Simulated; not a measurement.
This concerns the energy of the reaction as written. Reaction: 4 cell B + C3H9Al (gas) → cell A. Negative: the products are lower in energy.

Cell A: a slab of Al2O3 (corundum, R-3c) cut along (0001), 149 atoms, hexagonal cell of 9.62 Å (80.1 Å²), symmetry P1 within 0.02 Å, 15.7 Å thick under 16 Å of vacuum, in-plane vectors held at the crystal's; planes from bottom to top: H7 | H5O12 | Al8 | O12 | Al4 × 2 | O12 | Al4 × 2 | O12 | Al4 × 2 | O12 | Al8 | H4O12 | H8 | C3H6Al | H3, its two faces unlike (dipole correction applied); added, foreign or displaced atoms, above the top plane and below the bottom plane and within the planes: seven times H bound to 1 O at 0.98 Å; H bound to 1 O at 0.99 Å; 14 times H bound to 1 O at 0.97 Å; two times H bound to 1 O at 0.96 Å; C3H9Al bound through Al to 1 O at 2.00 Å; spin state with PBE: run without spin, k-point mesh 3×3×1.
```xyz
149
Lattice="9.6175 0.0000 0.0000 -4.8087 8.3290 0.0000 0.0000 0.0000 31.8526" Properties=species:S:1:pos:R:3 pbc="T T T"
Al     0.0091     2.8070    18.9845
Al     0.0372     2.7806     9.8435
Al     2.4377     1.3909    11.9821
Al     0.0384     2.7816    12.4852
Al     0.0258    -0.0026    10.1604
Al     0.0403     0.0051    14.1781
Al     0.0395     2.7866    16.3587
Al     0.0396     0.0135    16.8734
Al     2.4385     1.3958    14.6726
Al     2.4625     1.3783    18.6477
O      3.3874    -0.0258     8.9687
O      3.9590     1.4352    19.8072
O     -1.5502     2.9901     8.9239
O      1.6051     2.7671    20.0586
O      0.7399     1.3300     8.9787
O      1.7388     0.1095    19.8621
O      0.9677     1.3970    13.3330
O      1.5183     2.7736    11.1316
O      3.1749     0.1223    13.3306
O     -0.7017     4.0677    11.1427
O      3.1765     2.6696    13.3317
O     -0.7109     1.4939    11.1223
O     -1.4543     2.7675    17.7057
O      1.5076     0.0078    15.5221
O      0.8004     1.5250    17.7337
O     -0.6917     1.2828    15.5261
O      0.7770     4.0657    17.7285
O      1.7054     2.8987    15.5208
Al    -2.3705     6.9913    18.9623
Al    -2.3688     6.9875     9.8548
Al     0.0378     5.5584    11.9928
Al    -2.3673     6.9461    12.4904
Al    -2.3449     4.2063    10.2109
Al    -2.3645     4.1715    14.1767
Al    -2.3680     6.9432    16.3444
Al    -2.3682     4.1692    16.8685
Al     0.0375     5.5579    14.6764
Al     0.0112     5.5612    18.6594
O      0.9556     4.1016     8.9605
O      1.5498     5.5717    19.8137
O     -3.9593     7.0831     8.9650
O     -0.7640     6.8754    19.8560
O     -1.6115     5.5426     9.0228
O     -0.6826     4.2422    19.8809
O     -1.4327     5.5601    13.3377
O     -0.8879     6.9536    11.1555
O      0.7722     4.2810    13.3345
O     -3.1162     8.2381    11.1343
O      0.7770     6.8320    13.3380
O     -3.0990     5.6609    11.1493
O     -3.8642     6.9425    17.7142
O     -0.8935     4.1711    15.5241
O     -1.6398     5.6721    17.7088
O     -3.1040     5.4438    15.5164
O     -1.6264     8.2309    17.6921
O     -0.7011     7.0623    15.5106
Al     4.8590     2.7769    18.9607
Al     4.8621     2.8111     9.9030
Al     7.2563     1.3957    11.9900
Al     4.8453     2.7825    12.5130
Al     4.8389    -0.0067    10.2323
Al     4.8443     0.0062    14.1746
Al     4.8485     2.7798    16.3440
Al     4.8508     0.0015    16.8578
Al     7.2551     1.3951    14.6789
Al     7.2514     1.3717    18.6606
O      8.1272    -0.1165     8.9309
O      8.7981     1.4132    19.8013
O      3.2568     2.8296     9.0048
O      6.4514     2.6620    19.8916
O      5.6392     1.3778     8.9520
O      6.5498     0.0533    19.8791
O      5.7810     1.3977    13.3343
O      6.3404     2.7909    11.1289
O      7.9876     0.1205    13.3353
O      4.1028     4.0675    11.1359
O      7.9904     2.6670    13.3330
O      4.1223     1.5056    11.1396
O      3.3500     2.7918    17.7297
O      6.3186     0.0046    15.5141
O      5.5902     1.5059    17.6932
O      4.1090     1.2841    15.5138
O      5.5911     4.0723    17.7295
O      6.5143     2.9002    15.5149
Al     2.4278     6.9497    18.9676
Al     2.4565     6.9202     9.9012
Al     4.8521     5.5609    11.9860
Al     2.4443     6.9449    12.5127
Al     2.4287     4.1535    10.1981
Al     2.4395     4.1695    14.1787
Al     2.4466     6.9469    16.3500
Al     2.4411     4.1766    16.8681
Al     4.8457     5.5595    14.6755
Al     4.8440     5.5602    18.6684
O      5.7399     4.1416     8.9716
O      6.3775     5.6601    19.9082
O      0.8330     7.0234     9.0384
O      4.0255     6.8420    19.8877
O      3.1644     5.4909     8.9866
O      4.1538     4.2033    19.8953
O      3.3777     5.5576    13.3376
O      3.9239     6.9434    11.1383
O      5.5818     4.2817    13.3332
O      1.6906     8.2314    11.1467
O      5.5848     6.8327    13.3332
O      1.7081     5.6561    11.1536
O      0.9504     6.9306    17.6976
O      3.9163     4.1668    15.5211
O      3.1941     5.6612    17.7141
O      1.7092     5.4432    15.5193
O      3.1804     8.2232    17.7040
O      4.1101     7.0626    15.5130
H      3.6723     1.5058    20.7383
H      2.0275     3.6560    19.9240
H      0.7591     0.1233    19.8947
H      1.3368     5.6154    20.7586
H     -0.8463     6.4574    20.7253
H     -1.6571     4.2075    19.9637
H      8.6455     1.4307    20.7585
H      6.3743     2.1518    20.7129
H      5.5706     0.0203    19.9255
H      6.0910     6.0403    20.7513
H      3.8448     6.4651    20.7603
H      4.5950     4.2580    20.7546
H      2.8727     0.8087     8.9247
H      7.4565     2.2426     8.8272
H      0.3957     1.1063     8.1027
H      0.4353     4.9322     8.9393
H      5.1835     6.2343     8.8664
H     -1.8618     5.3887     8.1040
H      7.4510     0.5809     8.8792
H      3.2011     3.1851     8.1094
H      5.1263     1.1861     8.1501
H      6.1114     3.8391     8.1311
H      0.7458     7.2767     8.1126
H      2.7250     5.3850     8.1311
C      1.5965     4.4922    22.7313
Al     1.6087     2.6052    22.0514
C      0.0126     1.6065    22.7181
C      3.2951     1.7242    22.7151
H      1.6192     4.4447    23.8333
H      0.6763     5.0540    22.4921
H      2.4653     5.1142    22.4550
H      0.1253     1.5580    23.8152
H     -0.0800     0.5594    22.3880
H     -0.9571     2.1114    22.5637
H      3.4708     0.6629    22.4775
H      3.1165     1.7413    23.8055
H      4.2493     2.2628    22.5857
```

Cell B: a slab of Al2O3 (corundum, R-3c) cut along (0001), 34 atoms, hexagonal cell of 4.81 Å (20.0 Å²), symmetry P-1 within 0.02 Å, 12.6 Å thick under 16 Å of vacuum, in-plane vectors held at the crystal's; planes from bottom to top: H2 | HO3 | Al2 | O3 | Al × 2 | O3 | Al × 2 | O3 | Al × 2 | O3 | Al2 | HO3 | H2; added, foreign or displaced atoms, above the top plane and below the bottom plane and within the planes: two times H bound to 1 O at 0.98 Å; two times H bound to 1 O at 0.96 Å; two times H bound to 1 O at 0.97 Å; spin state with PBE: run without spin, k-point mesh 5×5×1.
```
Al5H3O9
1.0
    4.80874     0.00000     0.00000
   -2.40437     4.16449     0.00000
    0.00000     0.00000    28.82110
Al O H
10 18 6
Direct
  0.32637   0.66616   0.65792
  0.34142   0.67174   0.34226
  0.66802   0.33546   0.41544
  0.33342   0.66855   0.43329
  0.00032   0.00194   0.35346
  0.00075   0.00231   0.49144
  0.33437   0.66940   0.56689
  0.99977   0.00246   0.58473
  0.66704   0.33562   0.50874
  0.66747   0.33597   0.64672
  0.68374   0.98720   0.31007
  0.98406   0.35074   0.69012
  0.01008   0.68510   0.31219
  0.65776   0.65285   0.68799
  0.31051   0.32241   0.31070
  0.35729   0.01552   0.68948
  0.36176   0.33619   0.46225
  0.64341   0.66901   0.38593
  0.66698   0.02915   0.46215
  0.33316   0.97782   0.38609
  0.97332   0.64139   0.46220
  0.02785   0.36118   0.38619
  0.02440   0.66891   0.61425
  0.30603   0.00175   0.53793
  0.33463   0.36009   0.61410
  0.00081   0.30878   0.53803
  0.63995   0.97675   0.61399
  0.69446   0.69653   0.53798
  0.99011   0.14993   0.69103
  0.62625   0.57309   0.71939
  0.47690   0.04829   0.71794
  0.67769   0.18800   0.30916
  0.04186   0.76503   0.28079
  0.19083   0.28964   0.28223
```

Reference: an isolated C3H9Al molecule (singlet) in a box of 16 × 16 × 14 Å.
```xyz
13

C     -0.5572     1.8553     0.2000
Al    -0.0030    -0.0229    -0.0025
C      1.9179    -0.4507    -0.0445
C     -1.3658    -1.4338    -0.1587
H     -0.1557     2.4780    -0.6155
H     -0.1603     2.2882     1.1323
H     -1.6479     1.9887     0.2117
H      2.4240     0.0748    -0.8702
H      2.1217    -1.5243    -0.1610
H      2.4198    -0.1155     0.8773
H     -0.9433    -2.4422    -0.2673
H     -2.0232    -1.2529    -1.0245
H     -2.0270    -1.4426     0.7229
```

Computed with an electronic-structure code (plane waves, PAW), the program's default PAW set, cutoff 420 eV, 500 eV for r2SCAN. The structures are at rest with PBE, within the held lattices; other levels are single points on them. HSE06 runs on coarser k-point meshes, mended by the PBE difference between the two meshes. Neutral cells; Fermi-Dirac smearing of at most 0.05 eV in the solids, energies taken to zero width. The lattices are those relaxed with PBE, so at other levels the solids can be strained, which adds to the spread. Larger cells are relaxed from a start prepared with the learned potential CHGNet, on a coarser mesh till forces fall under 0.03 eV/Å, which some starts already meet. A dispersion term (D3(BJ), or D4 for r2SCAN) was computed beside these levels and is taken off wherever the name lacks it. No zero-point or thermal terms. The structures are the rest points that the relaxations reached, not proven lowest. The hydroxyls of the bottom face, away from the molecule, also differ: 7 H point outward and 5 lie in the O plane in cell A, against 8 and 4 in four cells B. The value thus holds this rearrangement as well as the molecule's binding. Values are for these cell sizes. The cells' k-point meshes differ in density, so the last digit is unsettled.

Question: Predict the value from PBE.

Answer: -0.62 eV, for 4 cell B + C3H9Al (gas) → cell A.

Question: List the value at the remaining levels and say how far they part.

Answer: 
```
Method  value (eV)  less PBE
------  ----------  --------
r2SCAN       -1.04     -0.42
HSE06        -0.70     -0.08
```

The levels shown span 0.42 eV, from r2SCAN (-1.04) to PBE (-0.62).

The program is a first-principles code.
